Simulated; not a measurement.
KCl: response to strain

Consider KCl in the rock salt structure (space group Fm-3m, No. 225; a = 6.243 Å). Axes: x, y, z lie along the cube axes.

Strains are applied to the cell and any free atomic positions relax; under biaxial strain the out-of-plane vector relaxes too.

Level of theory: PBEsol (PAW; 420 eV plane waves; no spin-orbit coupling).

Candidates:
(a) biaxial strain −1.67 %, plane normal [111], relaxed out of plane
(b) biaxial strain +1.67 %, plane normal [111], relaxed out of plane
(c) biaxial strain −2.50 %, plane normal [111], relaxed out of plane

Order them by out-of-plane strain, lowest first.

(b) biaxial strain +1.67 %, plane normal [111], relaxed out of plane (-1.74 %), (a) biaxial strain −1.67 %, plane normal [111], relaxed out of plane (+1.75 %), (c) biaxial strain −2.50 %, plane normal [111], relaxed out of plane (+2.58 %)

No phonon test of stability was made.
